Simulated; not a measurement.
Start of a relaxation of CsPbCl3/CsGeI3 cubic perovskite (001) superlattice Cs8Pb5Cl14Ge3I10 on CsPbCl3, with like interfaces (CsPbCl3 and CsGeI3 held in this type, which need not be the stable form; untilted and non-polar, as the cell's symmetry holds it, where a distortion can lie lower):

```yaml
crystal:
  lattice:
    - [5.73320, 0.00000, 0.00000]
    - [0.00000, 5.73320, 0.00000]
    - [0.00000, 0.00000, 47.41350]
  atoms:
    - { symbol: Cs, position: [0.00000, 0.00000, 0.06046] }
    - { symbol: Cl, position: [0.50000, 0.50000, 0.06046] }
    - { symbol: Pb, position: [0.50000, 0.50000, 0.12092] }
    - { symbol: Cl, position: [0.50000, 0.00000, 0.12092] }
    - { symbol: Cl, position: [0.00000, 0.50000, 0.12092] }
    - { symbol: Cs, position: [0.00000, 0.00000, 0.18138] }
    - { symbol: Cl, position: [0.50000, 0.50000, 0.18138] }
    - { symbol: Pb, position: [0.50000, 0.50000, 0.24184] }
    - { symbol: Cl, position: [0.50000, 0.00000, 0.24184] }
    - { symbol: Cl, position: [0.00000, 0.50000, 0.24184] }
    - { symbol: Cs, position: [0.00000, 0.00000, 0.30230] }
    - { symbol: Cl, position: [0.50000, 0.50000, 0.30230] }
    - { symbol: Pb, position: [0.50000, 0.50000, 0.36276] }
    - { symbol: Cl, position: [0.50000, 0.00000, 0.36276] }
    - { symbol: Cl, position: [0.00000, 0.50000, 0.36276] }
    - { symbol: Cs, position: [0.00000, 0.00000, 0.42322] }
    - { symbol: Cl, position: [0.50000, 0.50000, 0.42322] }
    - { symbol: Pb, position: [0.50000, 0.50000, 0.48368] }
    - { symbol: Cl, position: [0.50000, 0.00000, 0.48368] }
    - { symbol: Cl, position: [0.00000, 0.50000, 0.48368] }
    - { symbol: Cs, position: [0.00000, 0.00000, 0.54647] }
    - { symbol: I, position: [0.50000, 0.50000, 0.54647] }
    - { symbol: Ge, position: [0.50000, 0.50000, 0.61159] }
    - { symbol: I, position: [0.50000, 0.00000, 0.61159] }
    - { symbol: I, position: [0.00000, 0.50000, 0.61159] }
    - { symbol: Cs, position: [0.00000, 0.00000, 0.67672] }
    - { symbol: I, position: [0.50000, 0.50000, 0.67672] }
    - { symbol: Ge, position: [0.50000, 0.50000, 0.74184] }
    - { symbol: I, position: [0.50000, 0.00000, 0.74184] }
    - { symbol: I, position: [0.00000, 0.50000, 0.74184] }
    - { symbol: Cs, position: [0.00000, 0.00000, 0.80696] }
    - { symbol: I, position: [0.50000, 0.50000, 0.80696] }
    - { symbol: Ge, position: [0.50000, 0.50000, 0.87209] }
    - { symbol: I, position: [0.50000, 0.00000, 0.87209] }
    - { symbol: I, position: [0.00000, 0.50000, 0.87209] }
    - { symbol: Cs, position: [0.00000, 0.00000, 0.93721] }
    - { symbol: I, position: [0.50000, 0.50000, 0.93721] }
    - { symbol: Pb, position: [0.50000, 0.50000, 0.00000] }
    - { symbol: Cl, position: [0.50000, 0.00000, 0.00000] }
    - { symbol: Cl, position: [0.00000, 0.50000, 0.00000] }
```

Method: PBE (plane waves to 420 eV, PAW). No spin–orbit coupling. Its k-point mesh 4×4×1, Fermi–Dirac width 0.01 eV.

Held fixed: cell quantities a, b, angles; free forces relaxed under 0.02 eV/Å.

What does it relax into, and how much energy is released?

The energy falls by 0.254 eV, and the end has space group P4/mmm, which the start had and the run cannot lower.

```yaml
crystal:
  lattice:
    - [5.73320, 0.00000, 0.00000]
    - [0.00000, 5.73320, 0.00000]
    - [0.00000, 0.00000, 47.70450]
  atoms:
    - { symbol: Cs, position: [0.00000, 0.00000, 0.06094] }
    - { symbol: Cl, position: [0.50000, 0.50000, 0.06140] }
    - { symbol: Pb, position: [0.50000, 0.50000, 0.12184] }
    - { symbol: Cl, position: [0.50000, 0.00000, 0.12223] }
    - { symbol: Cl, position: [0.00000, 0.50000, 0.12223] }
    - { symbol: Cs, position: [0.00000, 0.00000, 0.18158] }
    - { symbol: Cl, position: [0.50000, 0.50000, 0.18172] }
    - { symbol: Pb, position: [0.50000, 0.50000, 0.24184] }
    - { symbol: Cl, position: [0.50000, 0.00000, 0.24184] }
    - { symbol: Cl, position: [0.00000, 0.50000, 0.24184] }
    - { symbol: Cs, position: [0.00000, 0.00000, 0.30210] }
    - { symbol: Cl, position: [0.50000, 0.50000, 0.30196] }
    - { symbol: Pb, position: [0.50000, 0.50000, 0.36183] }
    - { symbol: Cl, position: [0.50000, 0.00000, 0.36145] }
    - { symbol: Cl, position: [0.00000, 0.50000, 0.36145] }
    - { symbol: Cs, position: [0.00000, 0.00000, 0.42273] }
    - { symbol: Cl, position: [0.50000, 0.50000, 0.42228] }
    - { symbol: Pb, position: [0.50000, 0.50000, 0.48155] }
    - { symbol: Cl, position: [0.50000, 0.00000, 0.47977] }
    - { symbol: Cl, position: [0.00000, 0.50000, 0.47977] }
    - { symbol: Cs, position: [0.00000, 0.00000, 0.54374] }
    - { symbol: I, position: [0.50000, 0.50000, 0.54972] }
    - { symbol: Ge, position: [0.50000, 0.50000, 0.61549] }
    - { symbol: I, position: [0.50000, 0.00000, 0.61165] }
    - { symbol: I, position: [0.00000, 0.50000, 0.61165] }
    - { symbol: Cs, position: [0.00000, 0.00000, 0.67604] }
    - { symbol: I, position: [0.50000, 0.50000, 0.67778] }
    - { symbol: Ge, position: [0.50000, 0.50000, 0.74184] }
    - { symbol: I, position: [0.50000, 0.00000, 0.74184] }
    - { symbol: I, position: [0.00000, 0.50000, 0.74184] }
    - { symbol: Cs, position: [0.00000, 0.00000, 0.80764] }
    - { symbol: I, position: [0.50000, 0.50000, 0.80589] }
    - { symbol: Ge, position: [0.50000, 0.50000, 0.86818] }
    - { symbol: I, position: [0.50000, 0.00000, 0.87203] }
    - { symbol: I, position: [0.00000, 0.50000, 0.87203] }
    - { symbol: Cs, position: [0.00000, 0.00000, 0.93993] }
    - { symbol: I, position: [0.50000, 0.50000, 0.93395] }
    - { symbol: Pb, position: [0.50000, 0.50000, 0.00213] }
    - { symbol: Cl, position: [0.50000, 0.00000, 0.00391] }
    - { symbol: Cl, position: [0.00000, 0.50000, 0.00391] }
```
